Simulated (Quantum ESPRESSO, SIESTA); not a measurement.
## One structure in several programs: Cr2TeSe (P-6m2, 4 atoms in the cell)

Self-consistent single point.

```yaml
crystal:
  lattice:
    - [3.96139, 0.00000, 0.00000]
    - [-1.98070, 3.43066, 0.00000]
    - [0.00000, 0.00000, 6.33777]
  atoms:
    - { symbol: Cr, position: [0.66667, 0.33333, 0.23775], spin: 3.0 }
    - { symbol: Cr, position: [0.66667, 0.33333, 0.76225], spin: 3.0 }
    - { symbol: Te, position: [0.00000, 0.00000, 0.50000] }
    - { symbol: Se, position: [0.33333, 0.66667, 0.00000] }
```
(The spins are starting values, not results.)

Shared settings, as Quantum ESPRESSO writes them: occupations = smearing; smearing = fd; degauss = 0.0073499 Ry; nspin = 2; K_POINTS = automatic 6 6 3 0 0 0. Potentials and cutoffs stand in the table.

```tsv
code	model	pressure (GPa)	largest force (eV/Å)	size of the net moment (μB/atom)	cutoff
Quantum ESPRESSO	PBEsol+U, PseudoDojo standard norm-conserving (PBESOL) pseudopotentials	2.01	0.078	2.00	95 Ry
SIESTA	GGA PBEsol+U, numerical atomic orbitals DZP, PseudoDojo PBEsol standard norm-conserving potentials (rewritten from UPF to PSML)	2.04	0.017	2.00	grid 300 Ry
```

Hubbard term: ortho-atomic; U Cr-3d 5 eV.

On Quantum ESPRESSO's run: spin-orbit coupling is off. The magnetic order is the one reached from the typed start; others were not searched systematically. With U or open f shells several self-consistent states can exist.

The spread over the programs that give each value: pressure within 0.03 GPa; largest force within 0.061 eV/Å; size of the net moment within 0.00 μB/atom.

SIESTA uses small atom-centred bases, whose incompleteness enters pressures, forces and empty levels differently from a plane-wave cutoff. The same U acts on different projectors in each program, which moves gaps, moments and pressures.

The starting cell comes from a database of computed structures (which also holds hypothetical and non-ambient phases and stackings), without a prior relaxation at this level.

Left out of this page: unnamed code (with a known weakness of the program).
